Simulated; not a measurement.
## TaN: isotropic strain −1.81 %

The parent structure is TaN (space group P-6m2, No. 187; a = 2.936 Å, c = 2.885 Å).

It is then changed as follows: every lattice vector is shortened by 1.81 %, atoms relaxed at fixed cell.

The values are results of r2SCAN (plane waves to 500 eV, PAW, scalar-relativistic without spin-orbit coupling), earlier PAW set, not measurements. Settings: 13×13×11 k-points, 0.05 eV Fermi–Dirac smearing.

* **Volume per atom**: 10.20 Å³ (base 10.77 Å³)
* **Space group**: P-6m2 (No. 187) (base P-6m2 (No. 187))
* **Energy relative to the base (free energy F)**: +38 meV/atom
* **Pressure (mean of the normal stresses, compression positive)**: 22.3 GPa (base 0.0 GPa)
* **Band gap**: zero (base zero)

Cost of the whole job for the changed cell (relaxation, final SCF and bands): about 22 core-seconds (a rough figure).

The mesh was chosen for an insulator and is coarse for the gapless case. Spin-orbit coupling, missing from the scalar runs, can matter with Ta. Stability against distortions was not tested. All final runs are without spin polarisation. This is not the structure that TaN has at room temperature and ambient pressure.

The program is an electronic-structure code.
